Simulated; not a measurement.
Take MgS in the rock salt structure (space group Fm-3m, No. 225) as the base.

```
CELL_PARAMETERS angstrom
      0.00000     2.61484     2.61484
      2.61484     0.00000     2.61484
      2.61484     2.61484     0.00000
ATOMIC_POSITIONS crystal
  Mg 0.00000 0.00000 0.00000
  S  0.50000 0.50000 0.50000
```

Cartesian axes are those of the cell as printed.

Calculations: PBE (PAW, no spin-orbit coupling).

For the base:

The electron mass comes out as 0.52 mₑ along k, 0.29 mₑ across (at X) and the band gap comes out as 2.76 eV. The smallest direct gap is 3.60 eV. The valence-band top at Γ is 0.00, 0.00, 0.00 eV.

The change: uniaxial strain ε_zz = −1.00 %, all other strain components held at zero, atoms relaxed at fixed cell.

Task: Predict the new electron mass, energy relative to the base, band gap, smallest direct gap and valence-band top at Γ.

Result: The electron mass becomes 0.51 mₑ along k, 0.30 mₑ across (at X) (base: 0.52 mₑ along k, 0.29 mₑ across (at X)); the energy grows by 0.8 meV/atom; the band gap decreases by 0.03 eV (2.76 eV → 2.73 eV); the smallest direct gap grows by 0.063 eV to 3.67 eV; the valence-band top at Γ (three highest levels, from the VBM) goes from 0.00, 0.00, 0.00 eV to 0.00, 0.00, -0.04 eV.

Masses are band curvatures over ±0.01 Å⁻¹ around the edge. Along k means along the line from Γ to the band edge. Whether these cells are dynamically stable was not tested.
